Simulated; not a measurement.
## CdF2: response to strain

Base system: CdF2 in the fluorite structure (space group Fm-3m, No. 225; a = 5.3840 Å). Axes: x, y, z lie along the cube axes.

Strains are applied to the cell and any free atomic positions relax; under biaxial strain the out-of-plane vector relaxes too.

Computed with an electronic-structure code, PBEsol, PAW, cutoff 420 eV, no spin-orbit coupling.

Notes on the quantities. energy relative to the base: free energy F.

```json
[
 {"biaxial strain, plane normal [001], relaxed out of plane (%)": "0", "energy relative to the base (meV/atom)": "0.0"},
 {"biaxial strain, plane normal [001], relaxed out of plane (%)": "0.5", "energy relative to the base (meV/atom)": "?"},
 {"biaxial strain, plane normal [001], relaxed out of plane (%)": "1", "energy relative to the base (meV/atom)": "1.6"},
 {"biaxial strain, plane normal [001], relaxed out of plane (%)": "1.5", "energy relative to the base (meV/atom)": "3.5"},
 {"biaxial strain, plane normal [001], relaxed out of plane (%)": "2", "energy relative to the base (meV/atom)": "6.2"},
 {"biaxial strain, plane normal [001], relaxed out of plane (%)": "2.5", "energy relative to the base (meV/atom)": "9.7"},
 {"biaxial strain, plane normal [001], relaxed out of plane (%)": "3", "energy relative to the base (meV/atom)": "13.9"}
]
```

### Question
Fit ΔE = Aε² + Bε³ (ε in %) to the rows shown and predict the withheld row.

### Answer
Least squares on the printed values gives A = 1.58 and B = -0.010 meV/atom (largest residual 0.0 meV/atom); this predicts 0.4 meV/atom, and the run gives 0.4 meV/atom, in agreement.

Whether these cells are dynamically stable was not tested.
